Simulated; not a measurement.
# La2O3: pressure series

Consider La₂O₃ (space group P-3m1, No. 164; a = 3.940 Å, c = 6.188 Å).

Cell and atoms are relaxed at each pressure.

Levels (PAW): PBE (420 eV, no SOC); r2SCAN (500 eV, no spin-orbit coupling).

The base cell above is that of PBE; each level relaxes its own structures.

```tsv
case	band gap, PBE	band gap, r2SCAN
pressure −2 GPa	3.82 eV	4.22 eV
pressure −1 GPa	3.83 eV	4.22 eV
pressure 0.9 GPa	3.84 eV	4.23 eV
pressure 2.1 GPa	3.85 eV	4.23 eV
pressure 4.5 GPa	3.86 eV	4.23 eV
pressure 9 GPa	3.87 eV	4.21 eV
pressure 15 GPa	3.84 eV	4.17 eV
pressure 22.5 GPa	3.78 eV	4.11 eV
pressure 30 GPa	3.74 eV	4.08 eV
```

PBE lies below r2SCAN in every row, by 0.33 eV to 0.40 eV. They disagree on the order of pressure 9 GPa and pressure −2 GPa and of several more pairs that involve 9 or 15 GPa.

Load acts through the strain it causes; cell and atoms are relaxed under it. No phonon test of stability was made. Competing high-pressure phases were not computed.
